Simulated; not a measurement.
Where the default PAW files enter, the runs use the earlier of the program's two default sets.

Input:

```
CELL_PARAMETERS angstrom
      3.66929     0.00000     0.00000
     -1.83464     3.17770     0.00000
      0.00000     0.00000     5.81028
ATOMIC_POSITIONS crystal
  Sn 0.00000 0.00000 0.00000
  S  0.33333 0.66667 0.25445
  S  0.66667 0.33333 0.74555
```

Space group of this cell: P-3m1, CdI2 type. The cell was relaxed by PBE-D3(BJ).

Transport runs along the normal of the first two printed cell vectors, the (001) plane of the conventional cell.

The gap is the functional's own, uncorrected, and κ follows it; spin-orbit coupling is left out. Mid-gap means the computed energy nearest the middle.

Task: Compute, with r2SCAN, the band gap and the smallest decay constant κ at mid-gap.

Result: Gap 1.56 eV on a 12×12×6 mesh; κ = 0.154 1/Å, at the zone centre.
